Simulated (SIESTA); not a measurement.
**A self-consistent single point of PdIn (P1, 2 atoms in the cell) with SIESTA**

Level of theory: GGA revPBE, numerical atomic orbitals TZP, PseudoDojo PBE standard norm-conserving potentials (rewritten from UPF to PSML) in SIESTA.

Input:

```
# files in the folder: In.psml Pd.psml (PseudoDojo PBE standard)
SystemName  PdIn
SystemLabel siesta

NumberOfAtoms                2
NumberOfSpecies              2
%block ChemicalSpeciesLabel
  1 49 In
  2 46 Pd
%endblock ChemicalSpeciesLabel
LatticeConstant              1.0 Ang
%block LatticeVectors
     3.250000000    0.000000000    0.000000000
     0.000000000    3.250000000    0.000000000
     0.000000000    0.000000000    3.250000000
%endblock LatticeVectors
AtomicCoordinatesFormat      Ang
%block AtomicCoordinatesAndAtomicSpecies
     1.608594000    1.629871750    1.603875000  1
     0.016406000   -0.004871750    0.021125000  2
%endblock AtomicCoordinatesAndAtomicSpecies

XC.functional                GGA
XC.authors                   revPBE
PAO.BasisSize                TZP
PAO.EnergyShift              0.005 Ry
MeshCutoff                   300 Ry
%block kgrid.MonkhorstPack
   10   0   0  0.0
    0  10   0  0.0
    0   0  10  0.0
%endblock kgrid.MonkhorstPack
OccupationFunction           FD
ElectronicTemperature        1160.45 K

MaxSCFIterations             150
SCF.Mixer.Method             Broyden
SCF.Mixer.Weight             0.1
SCF.Mixer.History            6
SCF.DM.Tolerance             1.0E-04
Diag.ParallelOverK           true
WriteForces                  true
```

Output, abridged:

```
reinit: Reading from file input.fdf

reinit: System Name: PdIn
reinit: System Label: siesta

coor:   Atomic-coordinates input format  =     Cartesian coordinates
coor:                                          (in Angstroms)

siesta: Atomic coordinates (Bohr) and species
siesta:      3.03980   3.08001   3.03088  1        1
siesta:      0.03100  -0.00921   0.03992  2        2

siesta: System type = bulk

initatomlists: Number of atoms, orbitals, and projectors:      2    47    36

siesta: ******************** Simulation parameters ****************************
redata: Spin configuration                          = none
redata: Time-Reversal Symmetry                      = T
redata: Number of Atomic Species                    =        2
redata: Mesh Cutoff                                 =   300.0000 Ry
redata: Net charge of the system                    =     0.0000 |e|
redata: Min. number of SCF Iter                     =        0
redata: Max. number of SCF Iter                     =      150
redata: SCF convergence failure will abort job
redata: SCF mix quantity                            = Hamiltonian
redata: Mix DM or H after convergence               =   F
redata: Recompute H after scf cycle                 =   F
redata: Mix DM in first SCF step                    =   T
redata: No kicks to SCF
redata: DM Mixing Weight for Kicks                  =     0.5000
redata: Require Harris convergence for SCF          =   F
redata: Harris energy tolerance for SCF             =     0.000100 eV
redata: Require DM convergence for SCF              =   T
redata: DM tolerance for SCF                        =     0.000100
redata: Require EDM convergence for SCF             =   F
redata: EDM tolerance for SCF                       =     0.001000 eV
redata: Require H convergence for SCF               =   T
redata: Hamiltonian tolerance for SCF               =     0.001000 eV
redata: Require (free) Energy convergence for SCF   =   F
redata: (free) Energy tolerance for SCF             =     0.000100 eV
redata: Using DFT-D3 dispersion                     =   F
redata: Using Saved Data (generic)                  =   F
redata: Method of Calculation                       = Diagonalization
redata: Electronic Temperature                      =  1160.4500 K
redata: Number of TDED substeps                     =        3
redata: Dynamics option                             = Single-point calculation
redata: Save all siesta data in one NC              =   F
redata: ***********************************************************************

%block SCF.Mixers
  Broyden
%endblock SCF.Mixers

%block SCF.Mixer.Broyden
  # Mixing method
  method broyden

  # Mixing options
  weight 0.1000
  weight.linear 0.1000
  weight.prime 0.1000
  history 6
%endblock SCF.Mixer.Broyden

DM_history_depth set to one: no extrapolation allowed by default for geometry relaxation
Size of DM history Fstack: 1
Total number of electrons:    31.000000
Total ionic charge:    31.000000

* ProcessorY, Blocksize:    1  48

* Orbital distribution balance (max,min):    47    47

k-point displ. along   1 input, could be:     0.00    0.50
k-point displ. along   2 input, could be:     0.00    0.50
k-point displ. along   3 input, could be:     0.00    0.50
 Kpoints in:          600 . Kpoints trimmed:          560

siesta: k-grid: Number of k-points = 560
siesta: k-points from Monkhorst-Pack grid
siesta: k-cutoff (effective) =    16.250 Ang
siesta: k-point supercell and displacements
siesta: k-grid:    10     0     0      0.000
siesta: k-grid:     0    10     0      0.000
siesta: k-grid:     0     0    10      0.000

diag: Algorithm                                     = D&C
diag: Parallel over k                               =   F
diag: Use parallel 2D distribution                  =   F
diag: Parallel block-size                           = 48
diag: Parallel distribution                         =     1 x     1
diag: Used triangular part                          = Lower
diag: Absolute tolerance                            =  0.100E-15
diag: Orthogonalization factor                      =  0.100E-05
diag: Memory factor                                 =  1.0000

superc: Internal auxiliary supercell:     7 x     7 x     7  =     343
superc: Number of atoms, orbitals, and projectors:    686  16121  12348

                        Single-point calculation

superc: Internal auxiliary supercell:     7 x     7 x     7  =     343
superc: Number of atoms, orbitals, and projectors:    686  16121  12348

outcell: Unit cell vectors (Ang):
        3.250000    0.000000    0.000000
        0.000000    3.250000    0.000000
        0.000000    0.000000    3.250000

outcell: Cell vector modules (Ang)   :    3.250000    3.250000    3.250000
outcell: Cell angles (23,13,12) (deg):     90.0000     90.0000     90.0000
outcell: Cell volume (Ang**3)        :     34.3281
new_DM -- step:     1
Initializing Density Matrix...

Attempting to read DM from file... Failed...
DM filled with atomic data:

InitMesh: MESH = 36 x 36 x 36 = 46656
InitMesh: Mesh cutoff (required, used) =   300.000   339.110 Ry

stepf: Fermi-Dirac step function

        iscf     Eharris(eV)        E_KS(eV)     FreeEng(eV)     dDmax    Ef(eV) dHmax(eV)
   scf:    1    -5481.658296    -5495.213211    -5495.234284  1.234489 -5.056867  5.095265
   scf:    2    -5496.363094    -5495.829384    -5495.851042  0.184278 -4.960534  3.881664
   scf:    3    -5496.545213    -5496.362090    -5496.385441  0.324449 -4.757845  1.360305
   scf:    4    -5496.311901    -5496.367316    -5496.389854  0.121768 -4.957232  1.205155
   scf:    5    -5496.427264    -5496.412866    -5496.436219  0.060701 -4.890916  0.046851
   scf:    6    -5496.410436    -5496.411872    -5496.435146  0.007578 -4.912310  0.207453
   scf:    7    -5496.413054    -5496.412927    -5496.436346  0.009727 -4.898299  0.008996
   scf:    8    -5496.412939    -5496.412933    -5496.436348  0.000292 -4.898728  0.003021
   scf:    9    -5496.412939    -5496.412936    -5496.436348  0.000180 -4.899045  0.000612
   scf:   10    -5496.412936    -5496.412936    -5496.436348  0.000014 -4.899038  0.000427

SCF Convergence by DM+H criterion
max |DM_out - DM_in|         :     0.0000137468
max |H_out - H_in|      (eV) :     0.0004270206
SCF cycle converged after 10 iterations

Using DM_out to compute the final energy and forces

siesta: E_KS(eV) =            -5496.4129

siesta: E_KS - E_eggbox =     -5496.4129

siesta: Atomic forces (eV/Ang):
     1    0.173772   -0.052079    0.223617
     2   -0.174864    0.052065   -0.224418
   Tot   -0.001092   -0.000014   -0.000801
   Max    0.224418
   Res    0.166616    sqrt( Sum f_i^2 / 3N )
   Max    0.224418    constrained

Stress tensor Voigt[x,y,z,yz,xz,xy] (kbar):      -81.34      -82.18      -80.69        0.41       -1.45        0.28
(Free)E + p*V (eV/cell)    -5494.6922
Target enthalpy (eV/cell)    -5496.4363

siesta: Program's energy decomposition (eV):
siesta: Ebs     =      -825.643678
siesta: Eions   =      7165.721258
siesta: Ena     =       774.667191
siesta: Ekin    =      2378.962396
siesta: Enl     =      -368.610302
siesta: Eso     =         0.000000
siesta: Edftu   =         0.000000
siesta: DEna    =         8.656374
siesta: DUscf   =         0.448969
siesta: DUext   =         0.000000
siesta: Ex      =     -1058.716875
siesta: Ec      =       -66.099431
siesta: Exc     =     -1124.816307
siesta: Eharris =     -5496.412936
siesta: Etot    =     -5496.412936
siesta: FreeEng =     -5496.436348

siesta: Atomic forces (eV/Ang):
siesta:      1    0.173772   -0.052079    0.223617
siesta:      2   -0.174864    0.052065   -0.224418
siesta: ----------------------------------------
siesta:    Tot   -0.001092   -0.000014   -0.000801

siesta: Stress tensor (static) (eV/Ang**3):
siesta:    -0.050771    0.000174   -0.000904
siesta:     0.000174   -0.051292    0.000258
siesta:    -0.000904    0.000258   -0.050361

siesta: Cell volume =         34.328125 Ang**3

siesta: Pressure (static):
siesta:                Solid            Molecule  Units
siesta:           0.00055337          0.00049552  Ry/Bohr**3
siesta:           0.05080785          0.04549650  eV/Ang**3
siesta:          81.40315086         72.89343297  kBar
```

The run converged in 10 iterations.

The starting cell has typed, rounded lattice constants, without a prior relaxation at this level. Its atoms were displaced at random from the sites of space group no. 221. Spin polarisation is off. Values carry the incompleteness of an atom-centred basis. With a pressure of about 8 GPa the cell is away from its equilibrium volume at this level.

Cost on one core of a shared machine: roughly 70 s.
